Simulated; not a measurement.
```yaml
crystal:
  lattice:
    - [-2.90503, 5.03030, 0.00018]
    - [-2.90503, -5.03030, 0.00018]
    - [2.90467, 0.00000, 5.69774]
  atoms:
    - { symbol: W, position: [0.00150, 0.50152, 0.00297] }
    - { symbol: W, position: [0.24848, 0.74850, 0.49703] }
    - { symbol: W, position: [0.50150, 0.50152, 0.00297] }
    - { symbol: W, position: [0.74848, 0.74850, 0.49703] }
    - { symbol: W, position: [0.00150, 0.00152, 0.00297] }
    - { symbol: W, position: [0.24848, 0.24850, 0.49703] }
    - { symbol: W, position: [0.50150, 0.00152, 0.00297] }
    - { symbol: W, position: [0.74848, 0.24850, 0.49703] }
    - { symbol: C, position: [0.95832, 0.29168, 0.25000] }
    - { symbol: N, position: [0.20837, 0.54163, 0.75000] }
    - { symbol: C, position: [0.45832, 0.29168, 0.25000] }
    - { symbol: N, position: [0.70837, 0.54163, 0.75000] }
    - { symbol: C, position: [0.95832, 0.79168, 0.25000] }
    - { symbol: N, position: [0.20837, 0.04163, 0.75000] }
    - { symbol: C, position: [0.45832, 0.79168, 0.25000] }
    - { symbol: N, position: [0.70837, 0.04163, 0.75000] }
```

The mixing enthalpy is taken against the end members in the WC type type (which need not be the stable form of WC and WN), relaxed in the same cell and mesh.

All values below come from PBE (plane waves to 420 eV, PAW). No spin–orbit coupling; with elements this heavy it can move edges by tenths of an eV. Its k-point mesh 7×7×6, Fermi–Dirac width 0.05 eV.

Give the composition and order of this alloy cell, and its volume, bond lengths and mixing enthalpy.

A 16-atom cell of W(C,N) started in the WC type structure, site fractions C 0.500, N 0.500, short-range order +0.50 in the first shell of the mixed sites (0 is random, a negative value favours unlike neighbours), space group P-6m2 at the end, an ordered arrangement that its symmetry holds.
| Item | Result |
|---|---|
| volume per atom | 10.41 Å³ |
| C–W bonds | 2.189 Å on average, from 2.189 to 2.190 (24) |
| N–W bonds | 2.211 Å on average, from 2.211 to 2.212 (24) |
| mixing enthalpy per site of the mixed sublattice | -184 meV |
| departure of the mean lattice parameter from Vegard's line | under 0.15 %, inside the noise of the relaxations |
